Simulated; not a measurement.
Unnamed-code run on NaNiO₂ (Cm, 4 atoms in the cell): self-consistent single point.

Method: LDA (PW92), default PAW files made with PBE (plane waves; the unnamed code).

The change in words: lattice scaled by 0.98; kpoints.mp_grid.grid: 10 10 5 → 7 7 4. Reference geometry:
```
NaNiO2
1.0
    2.64937    -1.40567     0.00000
    2.64937     1.40567     0.00000
   -1.94969     0.00000     5.14410
Na Ni O
1 1 2
Direct
  0.50358   0.50358   0.50972
  0.00000   0.00000   0.00000
  0.28529   0.28529   0.80283
  0.71471   0.71471   0.19717
```
Moments meant for the start (each program seeds them in its own way; μB, in the order of the atoms Na Ni O O): 0.0 2.0 0.0 0.0.

Reference input (self-consistent single point, DFT, LDA (PW92), plane waves, default PAW files made with PBE): basis.ecutwfc = 30.9 Ry; kpoints.mp_grid.grid = 10 10 5; hamiltonian.xc = lda; hamiltonian.pseudopotentials = {kind: paw} (the program's default PAW files); magnetization.spin_polarized = true; scf.occupations.method = fermi_dirac; scf.occupations.width = 0.0015 Ry. This run's input differs from it in these lines:

Unnamed-code input:
```diff
@@ -3,5 +3,5 @@
   lattice:
-    - [2.649372, -1.405666, 0.000000]
-    - [2.649372, 1.405666, 0.000000]
-    - [-1.949695, 0.000000, 5.144097]
+    - [2.596385, -1.377553, 0.000000]
+    - [2.596385, 1.377553, 0.000000]
+    - [-1.910701, 0.000000, 5.041215]
   atoms:
@@ -15,3 +15,3 @@
   mp_grid:
-    grid: [10, 10, 5]
+    grid: [7, 7, 4]
 hamiltonian:
```

The program printed (abridged):

```
SCF iter   1: F=—  HF=-8349.984168 eV  |F-HF|=—  |Δ(HF+E_count)|=         —  Δρ=1.49e-1 (↑7.85e-2 ↓1.49e-1)  dr2=4.35e0  dr2_m=2.94e0  M=0.951 μB ∫|m|=0.958 μB  β_m=0.30  ethr=3.10e-3  ⟨swp⟩=5.1  Hψ=11705  notcnv=0
Mixer restart at iter 1: flushing history
all-band conjugate gradients solve this SCF's bands
preconditioner: auto → none
   [... lines left out ...]
SCF iter  13: F=—  HF=-8350.148473 eV  |F-HF|=—  |Δ(HF+E_count)|=   8.05e-8  Δρ=5.44e-6 (↑5.44e-6 ↓4.84e-6)  dr2=3.26e-8  dr2_m=1.36e-9  M=0.989 μB ∫|m|=1.006 μB  β_m=0.97  ethr=1.58e-9  ⟨swp⟩=2.0  Hψ=4630  notcnv=0  defer=80
SCF iter  14: F=-8350.148473 eV  HF=-8350.148473 eV  |F-HF|=1.34e-8  |Δ(HF+E_count)|=   1.77e-9  Δρ=4.16e-6 (↑2.49e-6 ↓4.16e-6)  dr2=1.67e-8  dr2_m=5.01e-10  M=0.989 μB ∫|m|=1.006 μB  ethr=8.36e-11  ⟨swp⟩=5.5  Hψ=10454  notcnv=0
SCF 1 converged in 14 iterations: F = -8350.148473 eV  dr2 = 1.67e-8
Magnetization: 0.9893 μB (19.9947 up, 19.0053 down)
Absolute magnetization: 1.0062 μB (∫|ρ↑−ρ↓|, with the PAW one-centre terms)
Spin contamination: 0.0030 ħ² per cell (⟨S²⟩ above its minimum at these occupations)
Per-site moments (μB) at R_I (Å): [(0.004360311756326216, 0.9127486076836369), (0.657479704633303, 0.7640264436654465), (0.12981200063210807, 0.7640264436654465), (0.13315739877111982, 0.7640264436654466)]
Free energy (F): -8350.148473 eV
Internal energy: -8350.147893 eV  (E = F + TS)
E sigma→0 (E₀):  -8350.148183 eV
Entropy (-TS):   -0.000581 eV (-0.145 meV/atom)
Fermi energy:    11.318876 eV
--- Forces (eV/Å), atoms counted from 1 ---
  atom   1  Na    -0.01715457     0.00000000    -0.35116961
  atom   2  Ni    -0.00634334     0.00000000     0.18017331
   [... lines left out ...]
  atom   4  O      0.12244211     0.00000000     0.14848215
--- Stress (GPa, compression-positive) ---
        6.687651       0.000000       1.190862
        0.000000       8.212429       0.000000
        1.190866       0.000000       4.218703
  P = ⅓ Tr σ = 6.3729 GPa (63.729 kbar)
  The stress holds the Pulay correction. Without it, at fixed plane waves, as pw.x and ABINIT print it: P = 5.3988 GPa
```

The run converged in 14 iterations. Against the reference run the free energy rises by 1.1 meV/atom, the pressure goes from -4.76 to 6.37 GPa, the largest force goes from 0.502 to 0.352 eV/Å and the size of the net moment stays at 0.25 μB/atom.

The starting cell comes from a database of computed structures (which also holds hypothetical and non-ambient phases and stackings), without a prior relaxation at this level. Its lattice was rescaled by up to half a per cent. One atom was moved a little off its site on purpose. For this run, on top of that: lattice scaled by 0.98. With one magnetic atom in the cell only a parallel order is possible. With a pressure of about 6 GPa the cell is away from its equilibrium volume at this level. The unnamed code's pressure includes its estimate of the finite-basis (Pulay) stress. Without the estimate this run gives 5.40 GPa.
